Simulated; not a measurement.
## Parameter sweep on Y2O3 (Ia-3, 40 atoms in the cell)

```
CELL_PARAMETERS angstrom
     -5.39107     5.39107     5.39107
      5.39107    -5.39107     5.39107
      5.39107     5.39107    -5.39107
ATOMIC_POSITIONS crystal
  Y  0.50000 0.50000 0.50000
  Y  0.50000 0.00000 0.00000
  Y  0.00000 0.00000 0.50000
  Y  0.00000 0.50000 0.00000
  Y  0.25000 0.71650 0.46650
  Y  0.75000 0.78350 0.03350
  Y  0.46650 0.25000 0.71650
  Y  0.03350 0.75000 0.78350
  Y  0.71650 0.46650 0.25000
  Y  0.78350 0.03350 0.75000
  Y  0.75000 0.28350 0.53350
  Y  0.25000 0.21650 0.96650
  Y  0.53350 0.75000 0.28350
  Y  0.96650 0.25000 0.21650
  Y  0.28350 0.53350 0.75000
  Y  0.21650 0.96650 0.25000
  O  0.53610 0.77370 0.54340
  O  0.73030 0.99270 0.95660
  O  0.76970 0.72630 0.26240
  O  0.96390 0.50730 0.23760
  O  0.54340 0.53610 0.77370
  O  0.95660 0.73030 0.99270
  O  0.26240 0.76970 0.72630
  O  0.23760 0.96390 0.50730
  O  0.77370 0.54340 0.53610
  O  0.99270 0.95660 0.73030
  O  0.72630 0.26240 0.76970
  O  0.50730 0.23760 0.96390
  O  0.46390 0.22630 0.45660
  O  0.26970 0.00730 0.04340
  O  0.23030 0.27370 0.73760
  O  0.03610 0.49270 0.76240
  O  0.45660 0.46390 0.22630
  O  0.04340 0.26970 0.00730
  O  0.73760 0.23030 0.27370
  O  0.76240 0.03610 0.49270
  O  0.22630 0.45660 0.46390
  O  0.00730 0.04340 0.26970
  O  0.27370 0.73760 0.23030
  O  0.49270 0.76240 0.03610
```

Base run A: PBEsol, PAW files made with PBE, self-consistent single point.

Its settings: kpoints.mp_grid.grid = 3 3 3; hamiltonian.xc = pbesol; hamiltonian.pseudopotentials = {kind: paw} (the program's default PAW files); scf.occupations.method = fermi_dirac; scf.occupations.width = 0.1 eV.

The starting cell was generated: these elements placed on a structure prototype, without a prior relaxation; it need not be a known phase or ordering of this composition. Its lattice was rescaled by a random factor within 2.5 % of one. In the base run, with a pressure of about -9 GPa the cell is away from its equilibrium volume at this level. The program's pressure includes its estimate of the finite-basis (Pulay) stress.

ΔF is the free energy per atom less that of run A. 

```json
[
 {"run": "A", "change": "base", "ΔF (meV/atom)": "0.00", "pressure (GPa)": "-8.74", "largest force (eV/Å)": "0.396", "gap on the mesh (eV)": "3.865", "iterations": "9"},
 {"run": "B", "change": "scf.mixing.preconditioner: default (the program chose Resta) → none", "ΔF (meV/atom)": "0.00", "pressure (GPa)": "-8.74", "largest force (eV/Å)": "0.396", "gap on the mesh (eV)": "3.865", "iterations": "9"},
 {"run": "C", "change": "scf.mixing.preconditioner: default (the program chose Resta) → kerker", "ΔF (meV/atom)": "0.00", "pressure (GPa)": "-8.74", "largest force (eV/Å)": "0.396", "gap on the mesh (eV)": "3.865", "iterations": "11"},
 {"run": "D", "change": "scf.mixing.preconditioner: default (the program chose Resta) → kerker_dos", "ΔF (meV/atom)": "0.00", "pressure (GPa)": "-8.74", "largest force (eV/Å)": "0.396", "gap on the mesh (eV)": "3.865", "iterations": "9"},
 {"run": "E", "change": "scf.mixing.preconditioner: default (the program chose Resta) → resta; scf.mixing.eps_inf: default → 3", "ΔF (meV/atom)": "0.00", "pressure (GPa)": "-8.74", "largest force (eV/Å)": "0.396", "gap on the mesh (eV)": "3.865", "iterations": "9"},
 {"run": "F", "change": "scf.mixing.preconditioner: default (the program chose Resta) → ldos", "ΔF (meV/atom)": "0.00", "pressure (GPa)": "-8.74", "largest force (eV/Å)": "0.396", "gap on the mesh (eV)": "3.865", "iterations": "9"},
 {"run": "G", "change": "scf.mixing.preconditioner: default (the program chose Resta) → local_kerker", "ΔF (meV/atom)": "0.00", "pressure (GPa)": "-8.74", "largest force (eV/Å)": "0.396", "gap on the mesh (eV)": "3.865", "iterations": "8"},
 {"run": "H", "change": "scf.mixing.preconditioner: default (the program chose Resta) → kerker; scf.mixing.q_tf: default → 0.2", "ΔF (meV/atom)": "0.00", "pressure (GPa)": "-8.74", "largest force (eV/Å)": "0.396", "gap on the mesh (eV)": "3.865", "iterations": "9"},
 {"run": "I", "change": "scf.mixing.preconditioner: default (the program chose Resta) → kerker; scf.mixing.q_tf: default → 0.5", "ΔF (meV/atom)": "0.00", "pressure (GPa)": "-8.74", "largest force (eV/Å)": "0.396", "gap on the mesh (eV)": "3.865", "iterations": "9"},
 {"run": "J", "change": "scf.mixing.preconditioner: default (the program chose Resta) → kerker; scf.mixing.q_tf: default → 1.5", "ΔF (meV/atom)": "0.00", "pressure (GPa)": "-8.74", "largest force (eV/Å)": "0.396", "gap on the mesh (eV)": "3.865", "iterations": "9"}
]
```

Runs B, C, D, E, F, G, H, I, J ended on the same solution as A (within 1 meV/atom). The fewest iterations to that state were 8 (G); the most were 11.

Keys are those of the program.
